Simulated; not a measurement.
# How far PBE and PBEsol part for TlBr, 4 layers

The reference is TlBr in the CsCl type structure (space group Pm-3m, No. 221; a = 4.0530 Å). Axes: x, y, z lie along the cube axes.

(Cell as relaxed with PBE.)

Levels (PAW, earlier PAW set): PBE (420 eV, scalar-relativistic without spin-orbit coupling); PBEsol (420 eV, no SOC).

Each level relaxes its own structure.

```csv
base,PBE,PBEsol
volume per atom,33.29 Å³,29.99 Å³
lattice parameter a,4.053 Å,3.915 Å
band gap,2.00 eV,1.59 eV
```

Now apply this change: a free-standing slab of 4 layers (8 atoms, 2 a layer) is cut normal to [110], with 15 Å of vacuum and the in-plane cell held at bulk.

```csv
quantity,PBE,PBEsol
band gap,2.33 eV,[?]
shift of the gap caused by the change,+0.33 eV,[?]
shortest interatomic distance,3.338 Å,[?]
```

Task: Predict the PBEsol column.

Result: 
- band gap, PBEsol: 2.02 eV
- shift of the gap caused by the change, PBEsol: +0.43 eV
- shortest interatomic distance, PBEsol: 3.249 Å

PBE's band gap lies 0.31 eV above PBEsol's; PBE's shift of the gap caused by the change lies 0.10 eV below PBEsol's; PBE's shortest interatomic distance lies 0.089 Å above PBEsol's (2.7 %). Neither level is exact; PBEsol is the comparison here, not a measurement.

With Tl present, leaving out spin-orbit coupling can change the band edges. Whether these cells are dynamically stable was not tested.
